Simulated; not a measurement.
Pt, response to strain

Base system: Pt in the fcc (Cu type) structure (space group Fm-3m, No. 225; a = 3.9721 Å; relaxed with 0.1 eV smearing). Axes: x, y, z lie along the cube axes.

Strains are applied to the cell and any free atomic positions relax; under biaxial strain the out-of-plane vector relaxes too.

All numbers come from PBE (PAW; 420 eV plane waves; without spin-orbit coupling).

Notes on the quantities. in-plane stress: mean in-plane stress (compression positive); energy relative to the base: free energy F.

| case | in-plane stress | ratio −ε⊥/ε∥ | energy relative to the base |
|---|---|---|---|
| base | – | – | 0 meV/atom |
| biaxial strain −3.00 %, plane normal [001], relaxed out of plane | +8.6 GPa | 1.41 | +23 meV/atom |
| biaxial strain −2.00 %, plane normal [001], relaxed out of plane | +5.3 GPa | 1.40 | +9.8 meV/atom |
| biaxial strain −1.50 %, plane normal [001], relaxed out of plane | +3.8 GPa | 1.40 | +5.3 meV/atom |
| biaxial strain −1.00 %, plane normal [001], relaxed out of plane | +2.4 GPa | 1.40 | +2.3 meV/atom |
| biaxial strain +0.50 %, plane normal [001], relaxed out of plane | -1.0 GPa | – | +0.5 meV/atom |
| biaxial strain +1.00 %, plane normal [001], relaxed out of plane | -2.0 GPa | 1.42 | +2.0 meV/atom |
| biaxial strain +1.50 %, plane normal [001], relaxed out of plane | -2.8 GPa | 1.43 | +4.3 meV/atom |
| biaxial strain +2.00 %, plane normal [001], relaxed out of plane | -3.5 GPa | 1.44 | +7.3 meV/atom |
| biaxial strain +2.50 %, plane normal [001], relaxed out of plane | -4.0 GPa | 1.45 | +11 meV/atom |

Whether these cells are dynamically stable was not tested. All final runs are without spin polarisation.
